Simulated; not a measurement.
Results of dielectric-dependent PBEsol hybrid (plane waves, PAW) for RbCdF3 (Pm-3m, No. 221, 5 atoms in the cell; start mp-6951).

Settings: plane-wave cutoff 460 eV, 6×6×6 k mesh, Fermi–Dirac smearing 0.01 eV, scalar-relativistic PAW data made under PBE.

Cell (relaxed with PBEsol):

```
CELL_PARAMETERS angstrom
      4.41106     0.00000     0.00000
      0.00000     4.41106     0.00000
      0.00000     0.00000     4.41106
ATOMIC_POSITIONS crystal
  Rb 0.00000 0.00000 0.00000
  Cd 0.50000 0.50000 0.50000
  F  0.00000 0.50000 0.50000
  F  0.50000 0.00000 0.50000
  F  0.50000 0.50000 0.00000
```

Q: Predict the band gap and smallest direct gap on the k points sampled.

A: 
- band gap: 7.61 eV (on the SCF k mesh)
- smallest direct gap on the k points sampled: 9.53 eV

Note: cell and atoms aren't relaxed at this level (pressure -1.8 GPa).

Spin–orbit coupling is not included.

Computed values are for the static lattice.

A start named mp-… is a Materials Project structure, which need not be a measured phase.

The program is an electronic-structure code.
